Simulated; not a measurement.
Substrate model: Si(111) 1x1 surface, 6 top atoms, 3 bilayers, bottom bilayer H-capped and fixed, every top atom capped by H; cell 11.5 x 6.6 Å; one H replaced by OH; about 9 Å thick over its heavy atoms, 18 atoms held. All values below come from PBE-D3(BJ) (plane waves to 420 eV, PAW). k mesh 1 x 2 x 1. The slab states were run without spin polarisation. No spin-orbit coupling. Slab thickness, cell and mesh are as stated and are not converged limits. All energies are electronic energies at 0 K, without vibrations. Relaxed states are local minima reached from one prepared geometry each.

Two relaxed structures of one slab, which carries what is left from the surface left by an earlier step (HfCl4 exchanges a ligand with a surface O-H group and HCl forms), after HCl has left, with one H2O added. The slab repeats along x and y, and distances are to the nearest periodic image. First:

```csv
atom,x (Å),y (Å),z (Å)
O(47),5.763,3.370,11.154
Hf(a0),5.745,3.331,13.057
Cl(a1),3.696,4.497,13.406
Cl(a2),7.760,4.411,13.561
Cl(a4),5.817,0.979,13.347
O(b0),5.417,3.113,15.443
H(b1),5.401,2.157,15.631
H(b2),4.515,3.446,15.605
```

Second:

```
atom    x (Å)   y (Å)   z (Å)
------  -----  ------  ------
O(47)   5.737   3.346  11.147
Hf(a0)  5.749   3.327  13.043
Cl(a1)  3.552   3.911  13.814
Cl(a2)  7.726   2.234  13.749
Cl(a4)  6.652  -1.145  13.578
O(b0)   4.881   1.299  13.342
H(b1)   5.397   0.448  13.433
H(b2)   3.949   1.150  13.568
```

Question: Which bonds form, break or change markedly between them, and what is the energy change?

Answer: 
```tsv
pair	first (Å)	second (Å)	change
Hf(a0)-Cl(a4)	2.37	2.41	similar length, but Cl now sits on the Hf of the next cell along y
Hf(a0)-O(b0)	2.42	2.23	shortens markedly
Cl(a4)-H(b1)	2.60	2.03	hydrogen bond tightens, and now links complexes in neighbouring cells
```
The water stays whole and no HCl forms. Energy change -0.26 eV. This includes the hydrogen bond between periodic images along the short y axis, so it isn't the value for an isolated complex.
